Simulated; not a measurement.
**A computed series for KBr: thickness series**

The reference is KBr in the rock salt structure (space group Fm-3m, No. 225).

```
CELL_PARAMETERS angstrom
      0.00000     3.35261     3.35261
      3.35261     0.00000     3.35261
      3.35261     3.35261     0.00000
ATOMIC_POSITIONS crystal
  Br 0.00000 0.00000 0.00000
  K  0.50000 0.50000 0.50000
```

Cartesian axes are those of the cell as printed.

Free-standing slabs (2 atom(s) a layer) normal to the z axis with 15 Å of vacuum; in-plane cell held at bulk.

Levels (PAW): PBE (420 eV, no spin-orbit coupling); r2SCAN (500 eV, spin-orbit coupling left out).

The base cell above is that of PBE; each level relaxes its own structures.

| case | shift of the gap caused by the change, PBE | shift of the gap caused by the change, r2SCAN |
|---|---|---|
| 1 layer | -0.13 eV | ___ |
| 2 layers | +0.05 eV | ___ |
| 3 layers | +0.01 eV | ___ |
| 4 layers | +0.01 eV | +0.05 eV |
| 5 layers | +0.01 eV | +0.04 eV |
| 6 layers | 0.00 eV | +0.03 eV |
| 7 layers | 0.00 eV | +0.02 eV |

Task: Some entries are withheld; estimate them.

Result: 
- 1 layer, shift of the gap caused by the change, r2SCAN: +0.02 eV
- 2 layers, shift of the gap caused by the change, r2SCAN: +0.12 eV
- 3 layers, shift of the gap caused by the change, r2SCAN: +0.07 eV

PBE lies below r2SCAN in every row, by about 0.02 eV to 0.15 eV. Near ties aside, they put the cases in the same order.

Whether these cells are dynamically stable was not tested.
